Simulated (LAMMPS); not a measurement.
LAMMPS 22 Jul 2025, classical MD, BKS: SiO2, 3000 atoms.

* **task**: MD, nve
* **potential**: BKS
* **copies of the repeat unit**: 5×5×5
* **shape (slab and sphere leave vacuum in the box)**: bulk
* **steps**: 200
* **timestep**: 1 fs
* **neighbor skin**: 2 Å
* **neigh_modify**: every 1 delay 0 check yes
* **thermo**: 50
* **kspace_style**: pppm
* **pair cutoff**: 10 Å
* **newton**: on (default)
* **atom_modify sort (bins of 2 Å where set)**: 1000 (default)
* **comm_style**: brick (default)
* **box**: 36.5 × 36.5 × 36.5 Å
* **start**: generated ideal β-cristobalite lattice, warmed in an untimed run

All runs start from one configuration, warmed at this fixed volume for 1000 steps under a thermostat at 300 K. The reference run has a mean temperature of 302 K and a mean pressure of -0.6 GPa.

Differences are taken against the run with kspace_accuracy = 1e-08, kspace_modify order 7; no run here is proven converged. One run each, on a shared machine, so no times are given.

Settings tried, all else as in the reference:
- kspace_accuracy = 0.01, kspace_modify order 5 diff ik (default)
- kspace_accuracy = 0.0001, kspace_modify order 5 diff ik (default)
- kspace_accuracy = 1e-06, kspace_modify order 5 diff ik (default)
- kspace_accuracy = 0.001, kspace_modify order 5 diff ik (default)
- kspace_accuracy = 1e-05, kspace_modify order 5 diff ik (default)
- kspace_accuracy = 0.1, kspace_modify order 5 diff ik (default)

Q: Which of these stay within 0.10 meV/atom in energy, 1.0 meV/Å in forces on 48 atoms (largest component) of the reference run?

A: Within it: kspace_accuracy = 1e-06, kspace_modify order 5 diff ik (default); kspace_accuracy = 1e-05, kspace_modify order 5 diff ik (default). Outside: kspace_accuracy = 0.0001, kspace_modify order 5 diff ik (default); kspace_accuracy = 0.001, kspace_modify order 5 diff ik (default); kspace_accuracy = 0.01, kspace_modify order 5 diff ik (default); kspace_accuracy = 0.1, kspace_modify order 5 diff ik (default).

| setting | k-space grid | energy against the reference | difference in forces on 48 atoms (largest component) |
|---|---|---|---|
| the reference | 90×90×90 | — | — |
| kspace_accuracy = 1e-06, kspace_modify order 5 diff ik (default) | 75×75×75 | +0.0028 meV/atom | 0.023 meV/Å |
| kspace_accuracy = 1e-05, kspace_modify order 5 diff ik (default) | 45×45×45 | +0.032 meV/atom | 0.18 meV/Å |
| kspace_accuracy = 0.0001, kspace_modify order 5 diff ik (default) | 30×30×30 | +0.23 meV/atom | 1.2 meV/Å |
| kspace_accuracy = 0.001, kspace_modify order 5 diff ik (default) | 18×18×18 | +2.6 meV/atom | 9.6 meV/Å |
| kspace_accuracy = 0.01, kspace_modify order 5 diff ik (default) | 10×10×10 | +39 meV/atom | 100 meV/Å |
| kspace_accuracy = 0.1, kspace_modify order 5 diff ik (default) | 5×5×5 | +480 meV/atom | 800 meV/Å |

Total energies are compared; such shifts often cancel in part in energy differences. Energies and forces are those of the first step; by LAMMPS's own estimate the reference reaches a relative force accuracy of 4e-07. The tolerance is a choice made for this comparison.
